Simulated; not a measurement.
AlB2-type AlB2, treated with LC-ωPBE (plane waves, PAW).

Numerical settings: plane-wave cutoff 460 eV, 12×12×8 k mesh (along the axes of the cell as run), Fermi–Dirac smearing 0.05 eV, scalar-relativistic PAW data made under PBE.

Computed at the level's own relaxed cell.

Task: Estimate the lattice parameter a and c axis length that the calculation returns.

Result: 
- lattice parameter a: 2.975 Å
- c axis length: 3.236 Å

Measured, for comparison: lattice constant a 3.006 Å, lattice parameter c 3.255 Å (300 K, not corrected to a static lattice, Al-deficient sample, Al0.89B2; as tabulated in Loa et al. (2002), arXiv:cond-mat/0206051). Computed (rounded) less measured: lattice constant a -1.0 %, lattice parameter c -0.6 %. A static lattice is as a rule a little smaller and stiffer than an uncorrected measurement, which narrows the difference in the lattice constant a, lattice parameter c and would widen misses of the other sign.

Computed values are for the static lattice.

It cost roughly 30 core-minutes of CPU time.
